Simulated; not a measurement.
A 55-atom cell of B interstitial in bcc Nb, charge 0, off equilibrium (a step of a relaxation). Level of theory: PBE, PAW (plane waves to 420 eV). 4×4×4 shifted k-points, no spin polarisation. The relaxation began from host sites. No random moves were made, so the site's symmetry is held. Other starts of this defect can end lower.

```
55
Lattice="9.933 0.000 0.000 0.000 9.933 0.000 0.000 0.000 9.933" Properties=species:S:1:pos:R:3 pbc="T T T"
Nb    -0.032     0.043    -0.030
Nb     1.378     1.738     1.655
Nb    -0.032     0.043     3.341
Nb     1.626     1.613     4.998
Nb    -0.006    -0.027     6.622
Nb     1.626     1.613     8.246
Nb    -0.030     3.433    -0.034
Nb     1.662     5.017     1.655
Nb    -0.030     3.433     3.345
Nb     1.667     4.911     4.971
Nb     0.022     3.264     6.622
Nb     1.667     4.911     8.272
Nb    -0.005     6.677     0.011
Nb     1.686     8.410     1.655
Nb    -0.005     6.677     3.300
Nb     1.622     8.155     4.997
Nb    -0.004     6.592     6.622
Nb     1.622     8.155     8.247
Nb     3.311    -0.083    -0.278
Nb     5.244     1.738     1.655
Nb     3.311    -0.083     3.589
Nb     4.996     1.613     4.998
Nb     3.311    -0.172     6.622
Nb     4.996     1.613     8.246
Nb     3.311     3.178     0.030
Nb     4.960     5.017     1.655
Nb     3.311     3.178     3.281
Nb     4.955     4.911     4.971
Nb     3.311     3.170     6.622
Nb     4.955     4.911     8.272
Nb     3.311     6.571     0.006
Nb     4.936     8.410     1.655
Nb     3.311     6.571     3.304
Nb     5.000     8.155     4.997
Nb     3.311     6.447     6.622
Nb     5.000     8.155     8.247
Nb     6.653     0.043    -0.030
Nb     8.277     1.828     1.655
Nb     6.653     0.043     3.341
Nb     8.277     1.683     4.972
Nb     6.628    -0.027     6.622
Nb     8.277     1.683     8.271
Nb     6.652     3.433    -0.034
Nb     8.277     5.141     1.655
Nb     6.652     3.433     3.345
Nb     8.277     4.996     4.970
Nb     6.600     3.264     6.622
Nb     8.277     4.996     8.274
Nb     6.627     6.677     0.011
Nb     8.277     8.418     1.655
Nb     6.627     6.677     3.300
Nb     8.277     8.324     4.945
Nb     6.625     6.592     6.622
Nb     8.277     8.324     8.299
B      3.311     0.828     1.655
```

Problem. Which atoms (counted from 1) feel the largest forces, and how much energy is released by the end of this relaxation?

Solution. 
| atom | Fx | Fy | Fz | size (eV/Å) |
|---|---|---|---|---|
| Nb44 | 0.00 | -0.32 | 0.00 | 0.32 |
| Nb35 | 0.00 | 0.32 | 0.00 | 0.32 |
| Nb14 | 0.04 | -0.29 | 0.00 | 0.29 |
| Nb25 | 0.00 | 0.29 | 0.04 | 0.29 |
| Nb32 | -0.04 | -0.29 | 0.00 | 0.29 |
| Nb27 | 0.00 | 0.29 | -0.04 | 0.29 |
Relaxation lowers the energy by 0.14 eV.
